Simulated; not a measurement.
Step 3 of the relaxation of Ag interstitial in alpha quartz, charge 0: positions (Å) and forces (eV/Å). Calculation: PBE, PAW (plane waves to 420 eV). Γ-point k-points, spin-polarised from a moment of 1 μB. The relaxation began from the geometry relaxed at the charge before, with small random moves. Other starts of this defect can end lower.

```
244
Lattice="15.0634 0.0000 0.0000 -7.5317 13.0453 0.0000 0.0000 0.0000 16.5285" Properties=species:S:1:pos:R:3:forces:R:3 pbc="T T T"
Si    -1.2032     2.0919     1.8301    0.0271   -0.0175   -0.0175
Si     2.1109    -0.0676     3.6227    0.7757    0.1401    0.3234
Si     1.3097     2.2805     0.0107    0.0489   -0.0740    0.0832
O     -1.0493     3.2237     2.9898    0.0129    0.0296    0.0088
O      0.2326     1.7873     1.1283   -0.0519    0.0028   -0.0141
O      1.2774     1.0682     4.4111   -0.2601    0.1836   -0.0001
O      0.8536     3.6551     4.8318   -0.0141    0.0336   -0.0856
O      3.1850     0.6470     2.5828   -0.3134   -0.0760   -0.4085
O      2.7255     2.5544     0.7631    0.0297    0.0594   -0.0875
Si    -1.1813     2.0836     7.3778    0.0530    0.0386   -0.0509
Si     2.4517     0.0247     9.1341   -0.0060    0.0661   -0.0633
Si     1.3103     2.2617     5.5283    0.2408   -0.1347    0.0202
O     -1.1046     3.2542     8.5081   -0.0035   -0.0092    0.0057
O      0.2930     1.8518     6.7278   -0.0757    0.0029    0.0563
O      1.5076     1.1629     9.8128   -0.0232   -0.0149    0.0640
O      0.8101     3.6607    10.3373    0.0027    0.0162    0.0363
O      3.4580     0.7013     8.0359   -0.0815   -0.2206    0.1255
O      2.8201     2.4482     6.1296   -0.2538    0.1565    0.0722
Si    -1.1477     2.0093    12.8420   -0.0079    0.0199    0.0244
Si     2.3916     0.0013    14.6912    0.0600   -0.0252    0.0605
Si     1.3378     2.2715    10.9950    0.0034   -0.0692   -0.0338
O     -1.0073     3.1615    13.9860    0.0032   -0.0134   -0.0234
O      0.2771     1.7287    12.1106    0.0247    0.0228   -0.0232
O      1.4573     1.1257    15.4014   -0.0376    0.0265   -0.0190
O      0.8439     3.6695    15.8377   -0.0168    0.0210   -0.0261
O      3.3362     0.6786    13.5492   -0.0051    0.0162   -0.0006
O      2.7682     2.5454    11.7156   -0.0085    0.0309    0.0018
Si    -3.6856     6.4062     1.7868   -0.0101   -0.0095    0.0349
Si    -0.0871     4.3353     3.6862   -0.0151   -0.0309    0.0270
Si    -1.1872     6.5772    -0.0429   -0.0162    0.0089    0.0202
O     -3.4629     7.5996     2.8596    0.0252   -0.0491   -0.0255
O     -2.2822     6.0652     1.0458   -0.0156    0.0013   -0.0069
O     -1.0359     5.4531     4.3865    0.0130    0.0183    0.0164
O     -1.6432     7.9920     4.7980    0.0278   -0.0446    0.0038
O      0.8639     5.0063     2.5461   -0.0126    0.0126    0.0115
O      0.2376     6.8353     0.6945    0.0078   -0.0202    0.0075
Si    -3.6905     6.4202     7.3497   -0.0020    0.0137    0.0105
Si    -0.1299     4.3558     9.2045   -0.0155   -0.0221   -0.0549
Si    -1.1670     6.6166     5.5192   -0.0478   -0.0072   -0.0519
O     -3.5623     7.5633     8.5025   -0.0079   -0.0153    0.0027
O     -2.2548     6.1516     6.6378    0.0135   -0.0033    0.0013
O     -1.0765     5.4780     9.9018    0.0152    0.0040    0.0097
O     -1.6125     8.0493    10.2723   -0.0028   -0.0157    0.0237
O      0.8240     5.0251     8.0652    0.0100    0.0437    0.0139
O      0.2612     6.8960     6.2391    0.0577   -0.0165    0.0585
Si    -3.7178     6.5157    12.8396   -0.0087   -0.0270   -0.0094
Si    -0.0915     4.3152    14.6701    0.0081    0.0283    0.0161
Si    -1.1752     6.6658    11.0108   -0.0384    0.0240   -0.0288
O     -3.6000     7.6387    14.0141    0.0265    0.0142   -0.0048
O     -2.2757     6.2587    12.1378   -0.0020   -0.0023    0.0170
O     -1.0609     5.4398    15.3303    0.0194   -0.0123   -0.0255
O     -1.6561     7.9822    15.8172    0.0124    0.0022   -0.0101
O      0.8474     5.0029    13.5335   -0.0165   -0.0208    0.0105
O      0.2675     6.8932    11.7217    0.0287   -0.0071    0.0034
Si    -6.3061    10.7418     1.7478   -0.0127    0.1092    0.1314
Si    -2.5902     8.6864     3.6772   -0.0711    0.1202    0.0425
Si    -3.7009    11.0148     0.0580    0.0155    0.0404    0.1247
O     -6.3869    11.9818     2.8120   -0.1664   -0.1220   -0.1672
O     -4.7962    10.5542     1.1796    0.0434   -0.0073   -0.0641
O     -3.6827     9.6390     4.4114    0.0224   -0.0916    0.0057
O     -4.6201    12.0661     4.7549   -0.2503   -0.4862    0.0546
O     -1.6492     9.5578     2.6830    0.0188   -0.0491   -0.0557
O     -2.2924    11.3447     0.8085   -0.0423   -0.0608   -0.0610
Si    -6.2996    10.7546     7.3832    0.0629   -0.0376   -0.0636
Si    -2.6266     8.7066     9.1803   -0.0024    0.0631   -0.0845
Si    -3.9148    10.7842     5.5219    0.1762    0.4491   -0.2062
O     -6.0546    11.9866     8.4117   -0.0092    0.0221    0.0273
O     -4.8951    10.2908     6.7038   -0.0321   -0.0596    0.0846
O     -3.5950     9.7899     9.9088    0.0055   -0.0277    0.0329
O     -4.1918    12.3467    10.2878    0.0165   -0.0369    0.0537
O     -1.7485     9.4293     8.0137    0.0507   -0.0511    0.1054
O     -2.4802    11.2262     6.1940   -0.1072   -0.0705   -0.0143
Si    -6.2486    10.7761    12.8630    0.0197   -0.0256    0.0562
Si    -2.6118     8.7193    14.7269   -0.0274   -0.0122    0.0168
Si    -3.7295    10.9706    11.0213   -0.0130    0.0422   -0.0408
O     -6.1054    11.9371    13.9971    0.0024    0.0069   -0.0208
O     -4.8145    10.5136    12.1452    0.0076   -0.0026   -0.0079
O     -3.5238     9.8229    15.4948   -0.0070   -0.0117   -0.0340
O     -4.1930    12.3666    15.8315   -0.0328   -0.0019   -0.0800
O     -1.6871     9.4204    13.5863    0.0156   -0.0117    0.0016
O     -2.2976    11.2507    11.7353    0.0082   -0.0056    0.0245
Si     3.7797     2.0134     1.8742   -0.0446   -0.0792    0.3890
Si     7.6705     0.0898     3.6562   -0.3966    0.0313    0.0940
Si     6.2825     2.2364     0.0491   -0.0255   -0.0084    0.0713
O      3.9954     3.1388     3.0433   -0.0149    0.1747   -0.1890
O      5.2012     1.6891     1.1519    0.1382    0.0630   -0.1450
O      6.9243     1.3470     4.4106    0.4092    0.1449    0.0738
O      5.9473     3.7722     4.7772   -0.0053    0.4645   -0.0894
O      8.5959     0.6827     2.4723    0.0674    0.0207   -0.0798
O      7.7087     2.5422     0.7693   -0.0261    0.0185   -0.0229
Si     3.8975     2.0817     7.3016    0.1538    0.1139   -0.1806
Si     7.3731     0.0136     9.1216   -0.0448    0.0491   -0.1544
Si     6.5307     2.4927     5.5534   -0.3841   -0.8982   -0.1509
O      3.9500     3.2666     8.4176   -0.0757   -0.0016    0.0225
O      5.3944     1.9210     6.6261    0.2669    0.2728    0.3040
O      6.4536     1.1173     9.8811    0.0010   -0.0098    0.0357
O      5.8252     3.6507    10.3043    0.0243    0.0007    0.0582
O      8.3176     0.7315     7.9978    0.0039   -0.0365    0.0807
O      7.8833     2.8176     6.3622    0.1436    0.1332    0.0982
Si     3.8276     2.0662    12.8546   -0.0171   -0.0428    0.0175
Si     7.4245     0.0209    14.6859   -0.0301   -0.0263    0.0350
Si     6.3322     2.2792    11.0153    0.0190   -0.0033   -0.0114
O      3.9363     3.2228    13.9956   -0.0002    0.0143   -0.0091
O      5.2728     1.8037    12.1584    0.0214   -0.0051   -0.0088
O      6.4646     1.1065    15.4217    0.0065    0.0103   -0.0262
O      5.7653     3.6218    15.8978    0.0176   -0.0155   -0.0164
O      8.3609     0.7292    13.5609    0.0257    0.0437   -0.0355
O      7.7733     2.5640    11.7153   -0.0202    0.0097   -0.0100
Si     1.3227     6.3897     1.8241    0.0044    0.0017   -0.0170
Si     4.9110     4.3459     3.6507   -0.0604   -0.1746    0.0442
Si     3.8229     6.6377    -0.0216    0.0135   -0.0223    0.0032
O      1.4284     7.5669     2.9449    0.0288    0.0104   -0.0054
O      2.7647     6.1427     1.1140   -0.0216    0.0158    0.0100
O      3.9274     5.4249     4.3645    0.0269    0.0966    0.0172
O      3.3270     7.9723     4.7925   -0.0193    0.0441   -0.0282
O      5.7830     5.0254     2.4587    0.0093    0.0460   -0.0140
O      5.2642     6.9283     0.6751   -0.0191    0.0214   -0.0450
Si     1.3351     6.3998     7.3621   -0.0623   -0.0222   -0.0561
Si     4.8990     4.3539     9.1668    0.0234   -0.0649   -0.1401
Si     3.8182     6.5956     5.4983    0.0175   -0.1546   -0.0841
O      1.4898     7.5615     8.4907    0.0327    0.0040    0.0204
O      2.7594     6.1081     6.6351   -0.0062    0.0291    0.0383
O      3.9298     5.4545     9.8666   -0.0023    0.0408    0.0382
O      3.3521     7.9886    10.3784   -0.0014    0.0148    0.0017
O      5.8700     5.0395     8.0511   -0.0012    0.0479    0.0296
O      5.2626     6.8677     6.1907    0.0150    0.0293    0.0303
Si     1.3284     6.3989    12.8550   -0.0310    0.0024   -0.0085
Si     4.8923     4.3234    14.7149    0.0033    0.0054    0.0330
Si     3.8409     6.5861    11.0362   -0.0410   -0.0294   -0.0426
O      1.4307     7.5593    13.9928    0.0243    0.0171    0.0153
O      2.7742     6.1163    12.1707    0.0228    0.0074    0.0094
O      3.9517     5.4784    15.3687    0.0160    0.0119   -0.0023
O      3.3234     8.0212    15.8142   -0.0005   -0.0046   -0.0126
O      5.8939     4.9708    13.6014   -0.0200   -0.0125    0.0023
O      5.2976     6.7954    11.7217    0.0169    0.0097    0.0218
Si    -1.1730    10.8974     1.9031   -0.0479    0.2073    0.1886
Si     2.3850     8.6701     3.6618   -0.0252   -0.0176    0.0211
Si     1.3028    10.9782    -0.0004   -0.0602    0.0589    0.0491
O     -0.9687    12.1237     2.9824    0.1226   -0.0763   -0.0561
O      0.2367    10.5805     1.1646    0.0113   -0.0626   -0.0587
O      1.4296     9.7694     4.3804    0.0304   -0.0328    0.0120
O      1.0153    12.3572     4.7640    0.0579   -0.0530    0.0036
O      3.3300     9.3749     2.5395    0.0039    0.0197   -0.0042
O      2.7592    11.2157     0.6798    0.0229    0.0063   -0.0318
Si    -1.3182    10.8105     7.2780   -0.0955    0.0605   -0.1462
Si     2.4275     8.6685     9.2251   -0.0038   -0.0354   -0.0306
Si     1.3018    10.9394     5.5011   -0.0677    0.0572   -0.0389
O     -1.1515    12.0075     8.3683    0.0627    0.0100    0.0842
O      0.0825    10.5565     6.5021    0.0547   -0.0354    0.0378
O      1.4426     9.7719     9.8950   -0.0136    0.0167    0.0333
O      0.7828    12.3101    10.2142    0.0483   -0.0654    0.0692
O      3.4115     9.3632     8.1328    0.0228   -0.0043    0.0131
O      2.6819    11.1495     6.3145    0.0575   -0.0315    0.0357
Si    -1.2113    10.7924    12.8570   -0.0146    0.0129   -0.0410
Si     2.3468     8.7001    14.7024   -0.0250    0.0057   -0.0045
Si     1.2840    10.9685    10.9854   -0.0197    0.0580   -0.0443
O     -1.0696    11.9668    13.9725    0.0197    0.0053    0.0082
O      0.2141    10.5183    12.1256    0.0044   -0.0149    0.0131
O      1.3632     9.7698    15.4370    0.0340   -0.0099   -0.0204
O      0.8515    12.3572    15.7944    0.0185   -0.0371   -0.0120
O      3.2494     9.4475    13.5729   -0.0068   -0.0114    0.0136
O      2.7125    11.2841    11.6985   -0.0051   -0.0152    0.0011
Si     8.8986     2.1334     1.7973   -0.0622   -0.0836    0.0944
Si    12.4134     0.0001     3.6550    0.0712   -0.0114   -0.0397
Si    11.4171     2.3862    -0.0699   -0.0505   -0.0025    0.0170
O      8.9956     3.2608     2.9676    0.0500    0.0533   -0.0547
O     10.3061     1.9506     1.0271    0.0373    0.0349   -0.0292
O     11.4747     1.0968     4.4028   -0.0095    0.0358    0.0279
O     10.9028     3.6570     4.8061    0.0160    0.0086   -0.0133
O     13.3203     0.7146     2.5036   -0.0450    0.0056    0.0226
O     12.8348     2.6306     0.6829    0.0233   -0.0088    0.0257
Si     8.9152     2.1318     7.4293   -0.1405    0.0100   -0.1547
Si    12.4291     0.0210     9.1925   -0.0047    0.0090   -0.0747
Si    11.3845     2.2791     5.5228   -0.0225   -0.0353   -0.0340
O      9.0773     3.1886     8.6468    0.0398   -0.0109    0.0448
O     10.3215     1.8296     6.6747    0.0578   -0.0036    0.0438
O     11.4822     1.1589     9.8696   -0.0032    0.0170    0.0259
O     10.9801     3.7384    10.3794    0.0219   -0.0028    0.0239
O     13.4004     0.6933     8.0684   -0.0321   -0.0293    0.0446
O     12.8396     2.5311     6.2060   -0.0047   -0.0046    0.0179
Si     8.8528     2.1048    12.8446   -0.0207   -0.0659    0.0114
Si    12.4107     0.0173    14.6667    0.0112    0.0023    0.0102
Si    11.3907     2.3035    11.0307   -0.0112    0.0016   -0.0428
O      8.9945     3.2659    13.9765    0.0235    0.0379    0.0099
O     10.2894     1.8296    12.1329    0.0062    0.0130    0.0023
O     11.5399     1.2056    15.3475    0.0174    0.0005   -0.0189
O     10.9568     3.7672    15.7381   -0.0013   -0.0055   -0.0210
O     13.4154     0.6257    13.5360   -0.0132    0.0032   -0.0068
O     12.8359     2.5134    11.7371   -0.0001   -0.0217    0.0081
Si     6.3188     6.4165     1.8038   -0.0513   -0.0698    0.0881
Si     9.9484     4.3639     3.6901   -0.0681   -0.0470    0.0637
Si     8.8313     6.6380    -0.0118   -0.0509    0.0302    0.0371
O      6.4524     7.5420     2.9748    0.0147    0.0256    0.0058
O      7.7623     6.1366     1.1128    0.0546    0.0089   -0.0474
O      8.9819     5.4507     4.4196    0.0269    0.0245    0.0071
O      8.3796     8.0088     4.7774   -0.0006   -0.0365   -0.0071
O     10.8814     5.0671     2.5609    0.0375    0.0438   -0.0499
O     10.2696     6.8978     0.6989    0.0183   -0.0068   -0.0117
Si     6.3204     6.4380     7.3526   -0.0148   -0.0715   -0.0394
Si    10.0048     4.3788     9.2454   -0.0478    0.0045   -0.0137
Si     8.8564     6.6426     5.5250   -0.0241   -0.0005   -0.0309
O      6.3641     7.5944     8.4985    0.0236    0.0233    0.0157
O      7.7821     6.2200     6.6741   -0.0006    0.0255    0.0099
O      9.0373     5.5038     9.9055    0.0239   -0.0082    0.0002
O      8.2478     7.9976    10.3603    0.0020   -0.0009    0.0292
O     10.8880     5.0304     8.0436    0.0075   -0.0091    0.0021
O     10.3001     6.9086     6.2256   -0.0085   -0.0048    0.0047
Si     6.3641     6.3438    12.8673    0.0041    0.0129    0.0028
Si     9.9400     4.4111    14.6396    0.0041   -0.0594    0.0166
Si     8.8417     6.6501    11.0427    0.0083   -0.0110   -0.0162
O      6.4672     7.5312    13.9724    0.0260   -0.0027   -0.0052
O      7.8143     6.0867    12.1762   -0.0071    0.0068    0.0020
O      8.9686     5.4917    15.3688   -0.0083    0.0200   -0.0095
O      8.3179     8.0290    15.8403    0.0180   -0.0427   -0.0037
O     10.8397     5.1116    13.4824    0.0039    0.0298   -0.0069
O     10.2707     7.0231    11.7254   -0.0007    0.0036    0.0079
Si     3.8165    10.7544     1.8280   -0.0116   -0.0235    0.0368
Si     7.3993     8.6754     3.6590    0.0108    0.0129   -0.0108
Si     6.2667    10.9173    -0.0686    0.0047    0.0299    0.0623
O      3.9309    11.9275     2.9525    0.0086    0.0036    0.0009
O      5.2616    10.4742     1.1348    0.0174    0.0147   -0.0369
O      6.4452     9.7797     4.3767   -0.0130   -0.0317   -0.0104
O      5.8522    12.3397     4.7584   -0.0414   -0.0037    0.0003
O      8.3109     9.3737     2.5005   -0.0085   -0.0507   -0.0088
O      7.7605    11.1303     0.5300    0.0093   -0.0451   -0.0344
Si     3.8254    10.7466     7.3911   -0.0798    0.0316   -0.0207
Si     7.2896     8.6990     9.2511   -0.0289   -0.0094   -0.0516
Si     6.3082    10.9609     5.4885    0.0651    0.0194    0.0512
O      3.9515    11.9517     8.4797    0.0140   -0.0039    0.0184
O      5.2322    10.5042     6.6211    0.0397   -0.0005   -0.0363
O      6.3255     9.7887     9.9720    0.0025    0.0131    0.0336
O      5.8175    12.3720    10.3416    0.0283   -0.0270    0.0403
O      8.2178     9.4406     8.1496   -0.0081    0.0274    0.0206
O      7.7385    11.2344     6.2158   -0.1074    0.0019    0.0087
Si     3.7475    10.8249    12.8705   -0.0276    0.0045    0.0064
Si     7.3732     8.6778    14.6782   -0.0227    0.0068    0.0212
Si     6.2731    10.9909    11.0706   -0.0150   -0.0117   -0.0311
O      3.8427    12.0119    13.9823    0.0026   -0.0066   -0.0085
O      5.2132    10.5592    12.2251    0.0275    0.0155   -0.0152
O      6.3348     9.7510    15.3282   -0.0107   -0.0126   -0.0282
O      5.7732    12.3172    15.8023   -0.0093   -0.0218    0.0029
O      8.3329     9.3943    13.5751    0.0003    0.0172   -0.0256
O      7.7349    11.2387    11.7369   -0.0325    0.0062   -0.0197
Ag     4.7306     0.4963     4.6334    0.0042    0.0227   -0.0231
```

The cell's energy here lies 0.30 eV above the relaxed end, reached after 11 steps.
